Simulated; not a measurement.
Starting geometry of a relaxation of a model of amorphous Nb$_{24}$P$_{24}$, as a machine-learned potential (CHGNet) left it. It is a model cell: composition and starting density were chosen by hand, and all elements were melted together.

```yaml
crystal:
  lattice:
    - [9.13127, 0.00000, 0.00000]
    - [0.00000, 9.13127, 0.00000]
    - [0.00000, 0.00000, 9.13127]
  atoms:
    - { symbol: Nb, position: [0.52468, 0.77199, 0.84208] }
    - { symbol: Nb, position: [0.13838, 0.22927, 0.45917] }
    - { symbol: Nb, position: [0.67423, 0.21242, 0.70986] }
    - { symbol: Nb, position: [0.65524, 0.76499, 0.17059] }
    - { symbol: Nb, position: [0.32387, 0.51429, 0.48214] }
    - { symbol: Nb, position: [0.16498, 0.69821, 0.21705] }
    - { symbol: Nb, position: [0.30212, 0.87405, 0.50053] }
    - { symbol: Nb, position: [0.44785, 0.07843, 0.88897] }
    - { symbol: Nb, position: [0.04094, 0.68768, 0.90187] }
    - { symbol: Nb, position: [0.60999, 0.14420, 0.18356] }
    - { symbol: Nb, position: [0.25658, 0.05640, 0.18957] }
    - { symbol: Nb, position: [0.60959, 0.71006, 0.52710] }
    - { symbol: Nb, position: [0.02510, 0.71856, 0.56154] }
    - { symbol: Nb, position: [0.17411, 0.96229, 0.79132] }
    - { symbol: Nb, position: [0.43908, 0.45234, 0.78451] }
    - { symbol: Nb, position: [0.45421, 0.17119, 0.47899] }
    - { symbol: Nb, position: [0.13146, 0.42503, 0.76104] }
    - { symbol: Nb, position: [0.60639, 0.45712, 0.28197] }
    - { symbol: Nb, position: [0.92212, 0.14790, 0.97625] }
    - { symbol: Nb, position: [0.78339, 0.96752, 0.41830] }
    - { symbol: Nb, position: [0.83223, 0.93253, 0.75057] }
    - { symbol: Nb, position: [0.85052, 0.45098, 0.55220] }
    - { symbol: Nb, position: [0.81905, 0.44863, 0.90244] }
    - { symbol: Nb, position: [0.10180, 0.38541, 0.13406] }
    - { symbol: P, position: [0.26702, 0.54641, 0.98739] }
    - { symbol: P, position: [0.31291, 0.84708, 0.00950] }
    - { symbol: P, position: [0.79856, 0.66456, 0.73961] }
    - { symbol: P, position: [0.35748, 0.30579, 0.26306] }
    - { symbol: P, position: [0.69389, 0.96281, 0.98634] }
    - { symbol: P, position: [0.56032, 0.55341, 0.01295] }
    - { symbol: P, position: [0.07171, 0.91522, 0.34348] }
    - { symbol: P, position: [0.02561, 0.99480, 0.56848] }
    - { symbol: P, position: [0.26533, 0.68263, 0.70493] }
    - { symbol: P, position: [0.57038, 0.96105, 0.63816] }
    - { symbol: P, position: [0.07102, 0.49009, 0.39705] }
    - { symbol: P, position: [0.82494, 0.33887, 0.15557] }
    - { symbol: P, position: [0.89954, 0.61260, 0.12206] }
    - { symbol: P, position: [0.93760, 0.24349, 0.71425] }
    - { symbol: P, position: [0.20473, 0.20669, 0.94752] }
    - { symbol: P, position: [0.82344, 0.67458, 0.36450] }
    - { symbol: P, position: [0.42464, 0.69068, 0.30882] }
    - { symbol: P, position: [0.29347, 0.21502, 0.69705] }
    - { symbol: P, position: [0.72490, 0.23489, 0.42695] }
    - { symbol: P, position: [0.05018, 0.91442, 0.03478] }
    - { symbol: P, position: [0.57619, 0.42516, 0.55626] }
    - { symbol: P, position: [0.50192, 0.93754, 0.32638] }
    - { symbol: P, position: [0.58895, 0.30180, 0.96115] }
    - { symbol: P, position: [0.97235, 0.13977, 0.25433] }
```

Method: PBE, scalar-relativistic without spin-orbit coupling (plane waves to 420 eV, PAW). Sampling: one k-point at (1/4, 1/4, 1/4); Fermi-Dirac width 0.1 eV; no spin polarisation. One k-point is coarse where levels lie close to the Fermi energy, as here: forces can move by some tenths of an eV/Å on a denser mesh. The cell may change its volume, not its shape.

Bonds are counted up to Nb-Nb 3.82 Å, Nb-P 3.08 Å, P-P 2.57 Å.

Q: What does the relaxation do?

A: The energy falls by 85 meV/atom in 18 steps, and the largest force component goes from 1.03 to 0.029 eV/Å. The calculation finished and met its thresholds. The volume changes by +4.1 %, to 792.4 Å³ (the energy change holds a step of up to some meV/atom where a fresh plane-wave basis is taken at the new cell). Stress components of up to 1.9 GPa stay. Mean coordination at one set of cut-offs (metal atoms count anions alone where O, N, F or Cl are present): Nb 13.62 to 12.92, P 6.79 to 5.92.

Q: How do the atoms move (Å, apart from the cell's own change and a common shift)?

A: 
| atom | dx | dy | dz |
|---|---|---|---|
| Nb17 | -0.05 | -0.96 | 0.10 |
| P44 | -0.55 | -0.48 | -0.42 |
| P38 | -0.58 | -0.05 | 0.52 |
| Nb9 | -0.01 | -0.34 | -0.69 |
| P42 | 0.29 | -0.59 | -0.32 |
| P25 | -0.38 | -0.40 | -0.29 |
| Nb6 | 0.10 | 0.02 | -0.61 |
| P37 | 0.13 | 0.38 | -0.37 |
| P48 | 0.21 | -0.43 | 0.19 |
| Nb15 | 0.03 | 0.49 | 0.13 |
| Nb3 | -0.47 | 0.09 | -0.15 |
| Nb16 | 0.16 | 0.30 | -0.35 |
| Nb23 | -0.41 | 0.03 | 0.25 |
| P47 | -0.42 | 0.04 | -0.20 |
| Nb1 | 0.39 | 0.02 | 0.26 |
| P31 | 0.27 | -0.32 | -0.18 |
| Nb19 | 0.17 | -0.19 | 0.34 |
| P33 | 0.16 | 0.27 | -0.22 |
| Nb7 | 0.07 | 0.37 | -0.03 |
| P40 | -0.19 | 0.10 | 0.30 |
| Nb10 | 0.11 | 0.29 | -0.18 |
| P39 | 0.01 | -0.29 | 0.21 |
| P30 | -0.03 | 0.16 | 0.32 |
| P46 | 0.12 | 0.31 | -0.07 |
| P28 | 0.07 | 0.23 | -0.21 |
| P32 | 0.03 | 0.27 | 0.15 |
| Nb13 | 0.08 | 0.17 | -0.24 |
| P26 | 0.29 | 0.03 | 0.05 |
| Nb12 | -0.22 | 0.05 | 0.19 |
| Nb4 | 0.10 | 0.17 | 0.20 |
| Nb24 | 0.09 | -0.16 | 0.20 |
| Nb18 | 0.20 | 0.13 | 0.12 |
| Nb22 | -0.05 | 0.06 | 0.24 |
| P45 | -0.18 | 0.15 | 0.07 |
| Nb20 | 0.01 | 0.07 | 0.21 |
| Nb14 | 0.01 | -0.20 | 0.08 |
| Nb5 | -0.07 | 0.10 | -0.17 |
| P34 | -0.01 | -0.03 | 0.19 |
| P43 | 0.16 | 0.08 | 0.03 |
| P36 | 0.16 | 0.03 | 0.07 |
| P29 | 0.02 | 0.14 | 0.08 |
| Nb2 | 0.15 | 0.01 | -0.06 |
| P35 | -0.10 | -0.08 | 0.10 |
| Nb8 | 0.00 | -0.11 | 0.11 |
| Nb11 | 0.11 | -0.03 | 0.06 |
| Nb21 | 0.05 | 0.09 | 0.07 |
| P41 | 0.07 | 0.03 | -0.09 |
| P27 | -0.11 | -0.02 | 0.01 |
